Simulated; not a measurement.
A set of cells, compared by their work function (top / bottom face where they differ).

Cell A: a sheet of composition Mg2 laid out as a (0001) plane of Mg (hcp, P6₃/mmc), 2 atoms, hexagonal cell of 3.19 Å (8.8 Å²), symmetry P-3m1 within 0.02 Å, 2.6 Å thick under 16 Å of vacuum, in-plane vectors held at the crystal's; planes from bottom to top: Mg × 2; all atoms within 0.5 Å of the crystal's sites, in a cell too small to show a reconstruction; a model cell; spin state with PBE: run without spin, k-point mesh 16×16×1.
```
Mg
1.0
    3.19498     0.00000     0.00000
    1.59749     2.76694     0.00000
    0.00000     0.00000    18.60330
Mg
2
Direct
  0.66667   0.66667   0.42979
  0.00000   0.00000   0.57021
```

Cell B: a slab of Mg (hcp, P6₃/mmc) cut along (0001), 16 atoms, hexagonal cell of 3.19 Å (8.8 Å²), symmetry P-3m1 within 0.02 Å, 39.1 Å thick under 16 Å of vacuum, in-plane vectors held at the crystal's; planes from bottom to top: Mg × 16; all atoms within 0.5 Å of the crystal's sites, in a cell too small to show a reconstruction; spin state with PBE: run without spin, k-point mesh 16×16×1.
```yaml
crystal:
  lattice:
    - [3.19498, 0.00000, 0.00000]
    - [1.59749, 2.76694, 0.00000]
    - [0.00000, 0.00000, 55.04951]
  atoms:
    - { symbol: Mg, position: [0.66667, 0.66667, 0.14525] }
    - { symbol: Mg, position: [0.00000, 0.00000, 0.19294] }
    - { symbol: Mg, position: [0.66667, 0.66667, 0.24036] }
    - { symbol: Mg, position: [0.00000, 0.00000, 0.28749] }
    - { symbol: Mg, position: [0.66667, 0.66667, 0.33462] }
    - { symbol: Mg, position: [0.00000, 0.00000, 0.38180] }
    - { symbol: Mg, position: [0.66667, 0.66667, 0.42908] }
    - { symbol: Mg, position: [0.00000, 0.00000, 0.47635] }
    - { symbol: Mg, position: [0.66667, 0.66667, 0.52365] }
    - { symbol: Mg, position: [0.00000, 0.00000, 0.57092] }
    - { symbol: Mg, position: [0.66667, 0.66667, 0.61820] }
    - { symbol: Mg, position: [0.00000, 0.00000, 0.66538] }
    - { symbol: Mg, position: [0.66667, 0.66667, 0.71251] }
    - { symbol: Mg, position: [0.00000, 0.00000, 0.75964] }
    - { symbol: Mg, position: [0.66667, 0.66667, 0.80706] }
    - { symbol: Mg, position: [0.00000, 0.00000, 0.85475] }
```

Computed with an electronic-structure code (plane waves, PAW), its PAW set soft_1, cutoff 420 eV. The structures are at rest with PBE, within the held lattices. Neutral cells; Fermi-Dirac smearing of at most 0.10 eV in the solids, energies taken to zero width. Cells are local rest points, mostly with their start's symmetry. No correction for cell size. A dispersion term ran beside these levels; it doesn't touch the electrons. Vacuum level less Fermi level; the slabs are metallic.

Question: Give the work function (top / bottom face where they differ) (eV) at the level PBE, cell by cell.

Answer: 
```json
[
 {"cell": "A", "PBE": "3.74"},
 {"cell": "B", "PBE": "3.69"}
]
```

With PBE the top face's value of A exceeds that of B by 0.05 eV.

The program is an electronic-structure code.
